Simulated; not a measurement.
Reference: SrO (Fm-3m), PBE, rigid bands (plane waves, PAW, scalar-relativistic); axes and stresses refer to this cell.

```xyz
2
Lattice="0.0000 2.5612 2.5612 2.5612 0.0000 2.5612 2.5612 2.5612 0.0000" Properties=species:S:1:pos:R:3 pbc="T T T"
Sr     0.0000     0.0000     0.0000
O      2.5612     2.5612     2.5612
```

The hole conductivity mass is 1.36 mₑ. The Seebeck coefficient, p-type 1e19 cm⁻³ comes out as 534 μV/K and the Seebeck coefficient, n-type 1e19 cm⁻³ is -321 μV/K.

Problem. Change: uniaxial stress along [001] of -1.8 GPa (compression positive). What happens to hole conductivity mass, Seebeck coefficient, p-type 1e19 cm⁻³, Seebeck coefficient, n-type 1e19 cm⁻³?

Solution. hole conductivity mass shrinks to 1.28 mₑ; Seebeck coefficient, p-type 1e19 cm⁻³ moves little, to 525 μV/K; Seebeck coefficient, n-type 1e19 cm⁻³ drops in size to -306 μV/K.

Masses are for dilute carriers at 300 K, harmonic means over directions unless an axis is named. Seebeck coefficients are plain means over the three axes, which can differ under uniaxial stress by more than the mean moves, for the stated density at 300 K, with one relaxation time for all states and whether or not that doping can be reached. Spin-orbit coupling is left out unless a row names it. Stresses and pressures are the targets of the relaxation.  The structure type is held under load, also where the real crystal would transform.
